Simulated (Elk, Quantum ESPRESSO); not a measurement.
## Equation of state of zinc-blende BP (space group 216): energy against volume (Elk, LDA)

```yaml
crystal:
  lattice:
    - [0.00000, 2.18171, 2.18171]
    - [2.18171, 0.00000, 2.18171]
    - [2.18171, 2.18171, 0.00000]
  atoms:
    - { symbol: B, position: [0.00000, 0.00000, 0.00000] }
    - { symbol: P, position: [0.75000, 0.75000, 0.75000] }
```

Method: LDA (PW92), all-electron FP-LAPW, Elk's shipped species files, APW+lo basis with extra local orbitals (Elk). Settings: rgkmax = 8.55; swidth = 0.000367493 Ha; ngridk = 13 13 13; gmaxvr = 16 1/bohr; nxlo = 2; lorbcnd = true; rmtscf = 0.83; lmaxi = 2; maxscl = 100; sphere radii = {B: 1.494, P: 1.826} bohr. The cell above is the first row's. The rows scale it uniformly. In all rows fractional positions and the k mesh are held. E is the free energy at the stated smearing, counted from the lowest row.

| V (Å^3/atom) | E (meV/atom) |
|---|---|
| 10.385 | 48.92 |
| 10.610 | 27.27 |
| 10.836 | 12.30 |
| 11.062 | 3.39 |
| 11.288 | 0.00 |
| 11.513 | 1.62 |
| 11.739 | 7.77 |
| 11.965 | 18.09 |
| 12.191 | ? |

Task: Fit E against V with the third-order Birch-Murnaghan form, a cubic in V^(-2/3), and predict the withheld value at V = 12.191.

Result: With u = V^(-2/3) - 0.200, the rows have u = 0.010085, 0.007105, 0.004215, 0.001424, -0.001274, -0.003871, -0.006397, -0.008842. Least squares gives E = 0.955 + 1199.95·u + 353720·u² - 119066·u³. Residuals (row less fit): 0.010, -0.024, 0.012, 0.009, -0.001, 0.003, -0.015, 0.008; standard error 0.017 (degrees of freedom: 4). Its minimum lies at u = -0.001695, so V0 = (0.198305)^(-3/2) = 11.32. There d²E/du² = 708700 and d³E/du³ = -714400, so B0 = (4/9) × 11.32^(-7/3) × 708700 × 0.160218 = 175 GPa (the last factor turns the table's units into GPa), and B0' = 4 + (2/3) × 0.198305 × (-714400)/708700 = 3.9. At the withheld row, u = -0.011212, so E = 0.955 + 1199.95 × (-0.011212) + 353720 × (-0.011212)² - 119066 × (-0.011212)³ = 32.135 meV/atom. The calculation gives 32.18 meV/atom, 0.045 meV/atom above the prediction (0.1 % of the range of E in the table). The row lies outside the fitted rows, so this is an extrapolation. From the scatter of the fitted rows alone, a prediction at this place has a standard error of 0.042 meV/atom, so the miss is 1.1 times that.

Carrying the step between the two nearest rows on in a straight line would have given 28.41, off by 3.77; series whose last step already gives the withheld value aren't shown. The scan was laid around a cell of about the measured size, scaled by a guess for this functional. The runs keep the symmetry of the cell, so they don't test it for distortions. A plane-wave scan with LDA in the PZ parametrization (Quantum ESPRESSO, GBRV) gives V0 = 11.34 Å^3/atom and B0 = 175 GPa; a Birch-Murnaghan fit to all rows here lies -0.1 % from it in V0 and 0 % in B0; the two differ in basis and in the parametrization of LDA, and may differ in potentials and mesh. Values depend on the basis (sphere radii, cutoffs, local orbitals), which need not be converged. Sphere radii are the same in all rows. Cutoffs and mesh are single choices, not tested for convergence of this quantity. Series with a scatter that would blur these digits, or in which a gap closes, are not shown. Nor are scans whose minimum lies at an end fitted in this form.
